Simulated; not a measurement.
Model: MgO(100), 3x3 primitive surface cells, 3 layers, lowest layer fixed; cell 8.9 x 8.9 Å; about 4 Å thick over its heavy atoms, 18 atoms held. Computed with PBE-D3(BJ) (plane waves to 420 eV, PAW). k mesh 1 x 1 x 1. The slab states were run without spin polarisation. Results hold for this slab, coverage and mesh. Energies are static: no zero-point or thermal part. Relaxed states are local minima reached from one prepared geometry each.

One F2 a cell is brought to MgO(100). Relaxed result near the molecule:

```csv
atom,x (Å),y (Å),z (Å)
O(1),1.522,1.479,5.263
O(7),1.441,4.511,5.240
Mg(18),2.946,-0.057,5.247
O(19),4.691,1.309,5.244
Mg(24),2.796,3.146,5.783
O(25),4.467,4.418,5.286
Mg(36),6.092,-0.144,5.284
Mg(42),6.016,3.007,5.242
F(a0),2.584,3.241,7.666
F(a1),4.012,1.772,6.684
```

Task: What is the energy change on arrival against the free F2 and the slab before, and how much of it is dispersion?

Result: -1.44 eV (negative: bound); the D3 term gives -0.09 eV of it. Bonds to the surface: Mg(24)-F(a0) 1.90 Å, Mg(24)-F(a1) 2.04 Å, O(19)-F(a1) 1.66 Å. The molecule has not stayed intact: the F-F bond has opened, and one F has bonded to a surface O.
